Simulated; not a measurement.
Given:

```
SnSe2
1.0
    3.78257     0.00000     0.00000
   -1.89129     3.32569     0.00000
    0.00000     0.00000     6.00656
Sn Se
1 2
Direct
  0.00000   0.00000   0.00000
  0.33295   0.66591   0.26665
  0.66705   0.33409   0.73335
```

No spin polarisation.

Level of theory: DFT with PBE-D3(BJ), PAW potentials and a 420 eV plane-wave cutoff, no SOC. Γ-centred 10×10×6 mesh, Fermi–Dirac width 0.05 eV.

Question: Predict the gap character and stress.

Answer: The gap character comes out as indirect, Γ–C (21 % along) → k = (0.400, 0, -1/3) in the run's primitive reciprocal basis and the stress (xx, yy, zz, yz, xz, xy; compression positive) is (1.63, 0.42, 0.26, -0.06, 0.00, 0.00) GPa.

The cells carry an imposed strain or load. Stability against distortions was not tested. The cell was made from SnSe₂ in the CdI2 type structure (space group P-3m1, No. 164; layered, stacked along the Cartesian z axis) by this change: uniaxial strain ε_xx = −1.50 %.
